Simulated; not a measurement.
Strongest site found for S on several surfaces, against ⅛ S8(g).

Host crystals: elemental metals and hexagonal WC, which is a metal or without a clear band gap (PBE).

These are PBE (plane waves to 420 eV, PAW) values and carry that method's errors.

Counted are starts at which the adsorbate stayed whole and on top. Thin slabs; no dispersion, zero-point or thermal terms; negative values mean binding. The Ru and Au cells hold a full monolayer (one S per surface atom), where neighbouring S atoms crowd each other. The Mo, W and smaller WC cells hold one S per two surface metal atoms, in close rows one metal-atom spacing apart, so S atoms crowd each other along the rows there too. The top site on Au belongs to this dense layer: at low coverage S prefers hollow sites on Au(111).

```
surface, area an adsorbate             bonded to  E_ads (eV)  shortest bond to the host (Å)
-------------------------------------  ---------  ----------  -----------------------------
bcc Mo (110), 14 Å²                         3 Mo         [?]                           2.38
fcc Cu (111), 23 Å²                         3 Cu       -1.29                           2.21
fcc Pt (111), 27 Å²                         3 Pt         [?]                           2.27
bcc W (110), 14 Å²                           3 W       -2.41                           2.38
fcc Au (111), 7 Å²                            Au         [?]                           2.40
hexagonal WC (0001) (W on top), 15 Å²        3 W         [?]                           2.40
bcc Ta (110), 31 Å²                         4 Ta       -3.42                           2.44
hcp Ru (0001), 6 Å²                         3 Ru       -0.79                           2.33
hexagonal WC (0001) (W on top), 30 Å²        3 W         [?]                           2.43
```

Q: Fill in the missing entries.

A: 
- bcc Mo (110), 14 Å², E_ads (eV): -2.35
- fcc Pt (111), 27 Å², E_ads (eV): -1.90
- fcc Au (111), 7 Å², E_ads (eV): 0.62
- hexagonal WC (0001) (W on top), 15 Å², E_ads (eV): -3.09
- hexagonal WC (0001) (W on top), 30 Å², E_ads (eV): -3.51
